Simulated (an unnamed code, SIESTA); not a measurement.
A SIESTA input for a self-consistent single point of a (001) slab of Y (cut from a parent of space group no. 194; 4 atoms in the cell) (DFT, GGA PBE, numerical atomic orbitals DZP, PseudoDojo PBE standard norm-conserving potentials (rewritten from UPF to PSML)):

```
# files in the folder: Y.psml (PseudoDojo PBE standard)
SystemName  Y
SystemLabel siesta

NumberOfAtoms                4
NumberOfSpecies              1
%block ChemicalSpeciesLabel
  1 39 Y
%endblock ChemicalSpeciesLabel
LatticeConstant              1.0 Bohr
%block LatticeVectors
     6.873910904    0.000000000    0.000000000
    -3.436956397    5.952981223    0.000000000
     0.000000000    0.000000000   46.748989734
%endblock LatticeVectors
AtomicCoordinatesFormat      Ang
%block AtomicCoordinatesAndAtomicSpecies
     0.000000000    0.000000000   16.738489655  1
     0.000000000    0.000000000   10.912795551  1
    -0.000002152    2.100122383    8.000010345  1
     1.818760152    1.050059617   13.825704449  1
%endblock AtomicCoordinatesAndAtomicSpecies

XC.functional                GGA
XC.authors                   PBE
PAO.BasisSize                DZP
PAO.EnergyShift              0.005 Ry
MeshCutoff                   400 Ry
%block kgrid.MonkhorstPack
   10   0   0  0.0
    0  10   0  0.0
    0   0   1  0.0
%endblock kgrid.MonkhorstPack
OccupationFunction           MP
OccupationMPOrder            0
ElectronicTemperature        2320.9 K

MaxSCFIterations             150
SCF.Mixer.Method             Pulay
SCF.Mixer.Weight             0.1
SCF.Mixer.History            8
SCF.DM.Tolerance             1.0E-05
Diag.ParallelOverK           true
WriteForces                  true
```

Question: Give the unnamed-code input for the same structure, mesh, smearing and functional.

Answer: One input that does it (others would too):

Unnamed-code input:
```yaml
# Y
crystal:
  lattice:
    - [3.637517, 0.000000, 0.000000]
    - [-1.818759, 3.150182, 0.000000]
    - [0.000000, 0.000000, 24.738500]
  atoms:
    - { symbol: Y, position: [0.000000, 0.000000, 0.676617] }
    - { symbol: Y, position: [0.000000, 0.000000, 0.441126] }
    - { symbol: Y, position: [0.333333, 0.666667, 0.323383] }
    - { symbol: Y, position: [0.666667, 0.333333, 0.558874] }
basis:
  ecutwfc: 420.0
kpoints:
  mp_grid:
    grid: [10, 10, 1]
hamiltonian:
  xc: pbe
  pseudopotentials:
    kind: paw
scf:
  occupations:
    method: gaussian
    width: 0.2
output:
  forces: true
  eigenvalues: true
  stress: true
```

Basis settings and potentials, where a program has them, do not carry over. This input uses DFT, PBE, plane waves, default PAW files.

The starting cell was generated: these elements placed on a structure prototype, without a prior relaxation; it need not be a known phase or ordering of this composition. The slab is cut from that crystal, and its faces are unrelaxed. Its lattice was rescaled in the plane by a random factor within 2.5 % of one.
